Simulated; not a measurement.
rock salt CaO, (001) cell, on its own PBE lattice.

```
CELL_PARAMETERS angstrom
      3.41619     0.00000     0.00000
      0.00000     3.41619     0.00000
      0.00000     0.00000     4.83124
ATOMIC_POSITIONS crystal
  Ca 0.00000 0.00000 0.00000
  O  0.50000 0.50000 0.00000
  Ca 0.50000 0.50000 0.50000
  O  0.00000 0.00000 0.50000
```

Levels used, each named beside its values: PBE (plane waves to 420 eV, PAW); r2SCAN (plane waves to 500 eV, PAW); PBE with spin-orbit coupling (plane waves to 420 eV, PAW); HSE06 (plane waves to 420 eV, PAW); HSE06 with spin-orbit coupling (plane waves to 420 eV, PAW). Geometries and values that name no level are of the first. Values not marked SOC have no spin–orbit coupling; PBE gaps are too small against experiment. Its k-point mesh 9×9×7, Fermi–Dirac width 0.01 eV. HSE06 ran on meshes of its own (6×6×4, 5×5×4); its edges and gaps are taken over the mesh and over extra points off it, mostly where PBE has its edges.

All levels ran on one geometry.

```
level       mesh  gap (eV)  valence edge over the mean potential (eV)  conduction edge (eV)
---------  -----  --------  -----------------------------------------  --------------------
PBE        9×9×7      3.66                                       3.77                  7.43
r2SCAN     9×9×7      4.20                                       3.43                  7.63
HSE06      6×6×4      5.31                                       2.71                  8.02
PBE+SOC    9×9×7      3.64                                       3.78                  7.43
HSE06+SOC  5×5×4      5.30                                       2.73                  8.02
```
